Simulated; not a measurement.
The cell is made up: elements placed on another compound's structure type, so the phase may be hypothetical.

By PBEsol, the system below comes out a metal.

Consider the following.

```yaml
crystal:
  lattice:
    - [2.97057, 0.00000, 0.00000]
    - [-1.48528, 6.85484, 0.00000]
    - [0.00000, 0.00000, 2.94129]
  atoms:
    - { symbol: Al, position: [0.69223, 0.38447, 0.75000] }
    - { symbol: Al, position: [0.30777, 0.61553, 0.25000] }
    - { symbol: B, position: [0.46724, 0.93448, 0.25000] }
    - { symbol: B, position: [0.53276, 0.06552, 0.75000] }
    - { symbol: Cr, position: [0.08475, 0.16950, 0.25000] }
    - { symbol: Cr, position: [0.91525, 0.83050, 0.75000] }
```

Space group of this cell: Cmcm. The cell was relaxed by PBE-D3(BJ); by PBEsol its mean pressure is 1.3 GPa.

Signs of the converged moments (0: under 0.4 μB), in the order of the atoms: 0 0 0 0 0 0.

The current flows along the normal of the first two printed cell vectors. No spin-orbit coupling; the value is a mean over 0.1 eV about the Fermi level. The run is spin-polarised; it started from parallel moments on Cr, which vanished, so the state is non-magnetic. Antiferromagnetic orders were not tried.

Q: Give the ballistic conductance per area that PBEsol yields.

A: 0.26 × 10¹⁵ S/m² for both spins.
